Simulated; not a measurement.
System: ZrCl2 (R3m, No. 160). Method: r²SCAN0 (PAW).

Settings: plane-wave cutoff 520 eV, 8×8×8 k mesh, Fermi–Dirac smearing 0.01 eV, scalar-relativistic PAW data made under PBE.

Cell (relaxed with PBEsol):

```cif
data_Cl6Zr3
_chemical_formula_sum 'Zr3 Cl6'
_space_group_name_H-M_alt 'R3m :H'
_space_group_IT_number 160
_space_group_name_Hall 'R 3 -2"'
_cell_length_a 3.36198
_cell_length_b 3.36198
_cell_length_c 20.64228
_cell_angle_alpha 90.000
_cell_angle_beta 90.000
_cell_angle_gamma 120.000
loop_
_atom_site_label
_atom_site_type_symbol
_atom_site_symmetry_multiplicity
_atom_site_Wyckoff_symbol
_atom_site_fract_x
_atom_site_fract_y
_atom_site_fract_z
_atom_site_occupancy
Zr1 Zr 3 a 0.00000 0.00000 0.99992 1
Cl1 Cl 3 a 0.00000 0.00000 0.58459 1
Cl2 Cl 3 a 0.00000 0.00000 0.74859 1
```
(The calculation used a cell of 3 atoms; values per cell refer to that cell.)

Task: Estimate the band gap, smallest direct gap on the k points sampled and Γ–Γ gap that the calculation returns.

Result: 
band gap: 2.22 eV
smallest direct gap on the k points sampled: 2.94 eV
Γ–Γ gap: 3.41 eV

Note: cell and atoms aren't relaxed at this level (largest force component 0.24 eV/Å, pressure 1.8 GPa); the cell has widely spaced layers and the level no dispersion term, so their spacing and the moduli can rest on weak binding.

Spin–orbit coupling is not included.

The computed numbers hold no vibrational or temperature effects.

It cost about 11 core-minutes (a rough figure) of CPU time.

The program is a quantum-chemistry and plane-wave code.
